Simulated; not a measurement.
**A computed series for GeO2: point defects**

The reference is a 12-atom supercell of GeO2 in the rutile structure (space group P4_2/mnm, No. 136) at its relaxed geometry.

```xyz
12
Lattice="4.4875 0.0000 -2.9050 0.0000 4.4875 -2.9050 0.0000 4.4875 2.9050" Properties=species:S:1:pos:R:3 pbc="T T T"
Ge     0.0000     0.0000     0.0000
Ge     0.0000     4.4875     0.0000
Ge     2.2438     6.7313    -1.4525
Ge     2.2438     2.2438    -1.4525
O      1.3783     1.3783     0.0000
O      1.3783     5.8658     0.0000
O      3.6221     5.3529    -1.4525
O      3.6221     5.3529    -4.3575
O      0.8654     3.6221     1.4525
O      0.8654     3.6221    -1.4525
O      3.1092     3.1092     0.0000
O      3.1092     3.1092    -2.9050
```

One neutral defect a cell, atoms relaxed at fixed cell.

Level of theory: Kohn–Sham DFT with the PBE functional, run with PAW and 420 eV plane waves, no spin-orbit coupling.

| case | largest displacement of a host atom from its site in the perfect cell | pressure |
|---|---|---|
| perfect supercell | – | 0.0 GPa |
| Se on a O site | 0.31 Å | 34.3 GPa |
| Zn on a Ge site | 0.08 Å | 7.4 GPa |
| Li interstitial (started 1.70 Å from the nearest host atom), symmetric start | 0.21 Å | 20.3 GPa |
| H interstitial (started 1.63 Å from the nearest host atom) | 0.30 Å | 17.1 GPa |

Other magnetic orders, which the real material may have, were not ruled out. In so small a cell the defect repeats every few ångströms: this is an ordered compound, not a dilute defect. A case with no gap was solved on a k-mesh chosen for an insulator, which is coarse for it. Defects with a symmetric start kept the site's symmetry and may sit on a saddle; the others started slightly shaken. Starting moments died away, wholly or in part, for Se on a O site, Li interstitial (started 1.70 Å from the nearest host atom) and H interstitial (started 1.63 Å from the nearest host atom); another magnetic solution may exist.
